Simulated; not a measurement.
Base system: Cs in the bcc (W type) structure (space group Im-3m, No. 229; a = 6.161 Å; relaxed with 0.1 eV smearing). Axes: x, y, z lie along the cube axes.

Structures relaxed with DFT with PBE, PAW potentials and a 420 eV plane-wave cutoff, spin-orbit coupling left out.

Base:

Simulated powder pattern, Cu Kα1, λ = 1.54056 Å (kinematic, ideal powder, no thermal factors, no anomalous dispersion; the 10 strongest lines at most, above 2 %, up to 2θ = 90°):

| 2θ (°) | I/Imax (%) | hkl |
|---|---|---|
| 20.37 | 100 | (110) |
| 28.96 | 21 | (200) |
| 35.67 | 48 | (211) |
| 41.42 | 16 | (220) |
| 46.58 | 22 | (310) |
| 55.78 | 26 | (321) |
| 64.07 | 13 | (411) |
| 67.99 | 7.1 | (420) |
| 79.21 | 14 | (431) |
| 86.43 | 7.7 | (521) |

After one change:

Simulated powder pattern, Cu Kα1, λ = 1.54056 Å (kinematic, ideal powder, no thermal factors, no anomalous dispersion; the 10 strongest lines at most, above 2 %, up to 2θ = 90°):

| 2θ (°) | I/Imax (%) |
|---|---|
| 19.96 | 26 |
| 20.37 | 100 |
| 20.79 | 24 |
| 28.98 | 21 |
| 35.19 | 25 |
| 35.43 | 12 |
| 35.92 | 12 |
| 36.17 | 23 |
| 41.43 | 16 |
| 46.58 | 11 |

Problem. Which change produced these results?
A. tensor shear ε_xy = +1.43 %
B. tensor shear ε_xy = +2.00 %
C. tensor shear ε_xy = +0.29 %
D. tensor shear ε_xy = +0.86 %

Solution. B, tensor shear ε_xy = +2.00 %. Its volume per atom is 116.90 Å³ against 116.94 Å³, and its space group is Fmmm (No. 69).

The cells carry an imposed strain or load. Whether these cells are dynamically stable was not tested.
